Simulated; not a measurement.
**Worked sum: formation energy of the neutral Ge_Si + V_Si in Si (diamond, Fd-3m)**

This concerns the formation energy of the neutral Ge_Si + V_Si in Si (diamond, Fd-3m). Reaction: Ge (diamond) + 214 Si (diamond) → cell A.

A: a supercell of 216 sites of Si (diamond, Fd-3m) with one empty Si site amid 3 Si and the Ge; Ge on a Si site (3 Si at 2.44–2.56 Å); the closest two of these centres are 2.0 Å apart; spin state with PBE: run without spin.

Method: PAW, neutral cells at 0 K with nuclei at rest, on structures from PBE. The program runs with its default PAW set. Other levels take these structures. The lattices are those relaxed with PBE, so at other levels the solids can be strained. Larger cells are relaxed from a start prepared with the learned potential CHGNet till forces fall under 0.03 eV/Å, which some starts already meet. A dispersion term (D3(BJ), or D4 for r2SCAN) was computed beside these levels and is taken off wherever the name lacks it. The PAW files were made for PBE and serve at the other functionals too. Space groups of crystals are read within 0.01 Å. The cells of 215 and 216 atoms were run at a single k-point; mesh and cell size may move defect energies by 0.1 eV or more. Cell A has symmetry Cm within 0.02 Å and got no random move, so less symmetric positions, which may lie lower, weren't tried.

Total energies of the cells in eV, at zero smearing width. They compare only within one column; the weights balance every element.

```tsv
cell	atoms	weight	r2SCAN
A: Si:Ge_Si + V_Si	215	+1	-141056.20628
Ge (diamond)	2	−1/2	-8605.79234
Si (diamond)	216	−107/108	-138035.24749
```

r2SCAN: (-141056.20628) − 1/2 × (-8605.79234) − 107/108 × (-138035.24749) = 3.833 eV.
